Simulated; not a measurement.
**Point defect B on the Mg site + O vacancy (B_Mg+V_O) in rock-salt MgO**

Computed with PBE, PAW (plane waves to 420 eV). The supercell holds 64 host sites (2×2×2 repeats of a cell of 8 atoms), with a 2×2×2 shifted k-point sampling for the final energies. Sites at the start: the Mg site; O 2.13 Å away. Energies of charged states are corrected for periodic images (point charge plus alignment at distant sites). Dielectric constants: PBE linear response of the host. Host gap at this level: 4.46 eV. These values are not converged in cell size to better than tenths of an eV. Levels are measured in PBE's own, too narrow, gap. Spin–orbit coupling is left out. Each state is the lowest found from its start.

Formation energies E_f are given with the Fermi level at the valence-band maximum. Chemical conditions: Mg-rich (Δμ(Mg) = 0.00 eV, Δμ(O) = -5.37 eV, Δμ(B) = -0.20 eV, bounded by MgB2 (P6/mmm); only phases computed here count, gases as isolated molecules at 0 K); O-rich (Δμ(Mg) = -5.37 eV, Δμ(O) = 0.00 eV, Δμ(B) = -5.92 eV, bounded by B2O3 (P3_121); only phases computed here count, gases as isolated molecules at 0 K). Reference phases: B: alpha boron, Mg: hcp Mg, O: O2 molecule in a box.

The name describes the start; the neighbours show where the atoms ended.

Charges with a result: +2, +1, 0, −1. Others weren't obtained, and one of them could lie lower, also by skipping a charge.

```csv
charge,moment (μB),point group,largest move off a lattice site (Å),neighbours of the last B atom of the defect at the end (Å),image correction with alignment (eV),"E_f, Mg-rich (eV)","E_f, O-rich (eV)"
+2,1.0,Cs,0.91,"O 1.42, O 1.42, O 1.42, Mg 2.46, Mg 2.47, Mg 2.47",0.28,-0.21,5.51
+1,not spin-polarised,Cs,0.96,"O 1.43, O 1.43, Mg 2.40, Mg 2.40, Mg 2.46, O 2.74",-0.08,2.30,8.03
0,1.0,Cs,0.76,"O 1.50, O 1.50, Mg 2.51, Mg 2.51, Mg 2.53",0.00,6.36,12.08
−1†,not spin-polarised,–,0.63,"O 1.58, O 1.58, Mg 2.57, O 2.61, Mg 2.62, Mg 2.62",0.46,–,–
```

† Not settled in this cell, so no level is given: charge −1: level within 0.1 eV of a band edge or past it.

Point groups are those of the whole cell at tolerances of 0.03 and 0.1 Å ("near" where only the looser one holds); none is given for unsettled states.

Transition levels above the valence-band maximum: ε(+2/+1) = 2.51 eV; ε(+1/0) = 4.05 eV. On the lower envelope of the bound states, inside the gap: (+2/+1) at 2.51 eV; (+1/0) at 4.05 eV.

Flagged in the runs: a doubtful potential alignment, a strain field that reaches the edge of the cell.

All states together cost around 90 core-minutes (rough).
